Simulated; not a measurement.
## Gap of zincblende BAs (F-43m) by level, uniaxial stress along [110]

```cif
data_As4B4
_chemical_formula_sum 'B4 As4'
_space_group_name_H-M_alt 'F-43m'
_space_group_IT_number 216
_space_group_name_Hall 'F -4 2 3'
_cell_length_a 4.76788
_cell_length_b 4.76788
_cell_length_c 4.76788
_cell_angle_alpha 90.000
_cell_angle_beta 90.000
_cell_angle_gamma 90.000
loop_
_atom_site_label
_atom_site_type_symbol
_atom_site_symmetry_multiplicity
_atom_site_Wyckoff_symbol
_atom_site_fract_x
_atom_site_fract_y
_atom_site_fract_z
_atom_site_occupancy
B1 B 4 a 0.00000 0.00000 0.00000 1
As1 As 4 d 0.75000 0.75000 0.75000 1
```
(The calculation used a cell of 2 atoms; values per cell refer to that cell.)

Geometry: cell and atoms relaxed with PBEsol, then loaded (compression positive). The program gave the bands at 2 levels on these cells. SOC is spin-orbit coupling.

```csv
Level,gap at -16.00 GPa (eV),gap unloaded (eV),gap at 9.60 GPa (eV)
PBE+SOC,0.295,1.116,0.825
r2SCAN+SOC,0.434,1.300,0.991
```

Task: Which carries over between levels, the gap or its change?

Result: Loaded minus unloaded: PBE+SOC -0.821 and -0.291 eV; r2SCAN+SOC -0.866 and -0.309 eV. The unloaded gaps spread over 0.184 eV and the shifts over 0.045 eV, so the levels agree better on the shift. Adding the shifts of PBE+SOC to the unloaded gap of r2SCAN+SOC gives 0.479 and 1.009 eV, against 0.434 and 0.991 eV computed.

 Gaps are resolved to about 0.01 eV; the mean electron masses of the levels agree within half at each load. Every relaxation keeps the zincblende phase, so a transition, a distortion that breaks the symmetry or fracture can't show.
